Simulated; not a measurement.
rock salt MgSe, (110) cell, strained to KF (held in plane at the lattice of KF): strain -1.59 and -1.59 % in plane, +0.97 % along the normal after relaxing.

```
CELL_PARAMETERS angstrom
      3.83252     0.00000     0.00000
      0.00000     5.42000     0.00000
      0.00000     0.00000     3.93224
ATOMIC_POSITIONS crystal
  Mg 0.00000 0.00000 0.00000
  Se 0.00000 0.50000 0.00000
  Mg 0.50000 0.50000 0.50000
  Se 0.50000 0.00000 0.50000
```

Values marked by level come from PBE (plane waves to 420 eV, PAW); r2SCAN (plane waves to 500 eV, PAW); PBE with spin-orbit coupling (plane waves to 420 eV, PAW); HSE06 (plane waves to 420 eV, PAW). Geometries and values that name no level are of the first. Values not marked SOC have no spin–orbit coupling; PBE gaps are too small against experiment. Its k-point mesh 8×6×8, Fermi–Dirac width 0.01 eV. HSE06 ran on meshes of its own (5×4×5); its edges and gaps are taken over the mesh and over extra points off it, mostly where PBE has its edges.

All levels ran on one geometry.

```json
[
 {"level": "PBE", "mesh": "8×6×8", "gap (eV)": "1.61", "valence edge over the mean potential (eV)": "2.92", "conduction edge (eV)": "4.54"},
 {"level": "r2SCAN", "mesh": "8×6×8", "gap (eV)": "2.28", "valence edge over the mean potential (eV)": "2.68", "conduction edge (eV)": "4.95"},
 {"level": "HSE06", "mesh": "5×4×5", "gap (eV)": "?", "valence edge over the mean potential (eV)": "?", "conduction edge (eV)": "?"},
 {"level": "PBE+SOC", "mesh": "8×6×8", "gap (eV)": "1.53", "valence edge over the mean potential (eV)": "3.01", "conduction edge (eV)": "4.54"}
]
```

### Question
What belongs in the gaps?

### Answer

- HSE06, gap (eV): 2.46
- HSE06, valence edge over the mean potential (eV): 2.35
- HSE06, conduction edge (eV): 4.81
